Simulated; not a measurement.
Zone-centre phonon calculation of Mg2Zn (C2/m, 6 atoms in the cell) at several settings

```xyz
6
Lattice="5.5811 -1.5550 0.0000 5.5811 1.5550 0.0000 -2.0306 0.0000 6.8867" Properties=species:S:1:pos:R:3 pbc="T T T"
Mg     7.6124     0.0000     6.6366
Mg     1.5192     0.0000     0.2502
Mg     3.8554     0.0000     4.7101
Mg     5.2762     0.0000     2.1766
Zn     0.8977     0.0000     4.3959
Zn     8.2339     0.0000     2.4908
```

Base: LDA (PW92), default PAW files made with PBE. Its settings: basis.ecutwfc = 420 eV; kpoints.mp_grid.grid = 9 9 4; hamiltonian.xc = lda; hamiltonian.pseudopotentials = {kind: paw} (the program's default PAW files); scf.occupations.method = methfessel_paxton; scf.occupations.width = 0.272 eV. Starting volume 19.92 Å³ per atom.

Each line gives the change from the base single point and the result:

- phonons.method: default → dfpt (the default scf.convergence.dr2_threshold is then 1e-11 eV): zone-centre frequencies (cm⁻¹; negative means imaginary) -22, 0, 0, 0, 46, 85, 86, 89, 105, 115, 136, 156, 163, 169, 191, 207, 226, 277.
- scf.convergence.dr2_threshold: default (1e-07 eV) → 0.0001 eV; phonons.method: default → dfpt: zone-centre frequencies (cm⁻¹; negative means imaginary) -22, 0, 0, 0, 46, 85, 86, 89, 105, 115, 136, 156, 163, 169, 191, 207, 226, 277.

The starting cell comes from a database of computed structures (which also holds hypothetical and non-ambient phases and stackings), without a prior relaxation at this level. In the base run, with a pressure of about -4 GPa the cell is away from its equilibrium volume at this level.

The frequencies belong to this unrelaxed cell. Mg2Zn is a metal here, so no LO-TO splitting arises.

Left out of this page: 1 run of the series outside the window shown, repeating another row's setting, or not comparable.

Keys are those of the program.
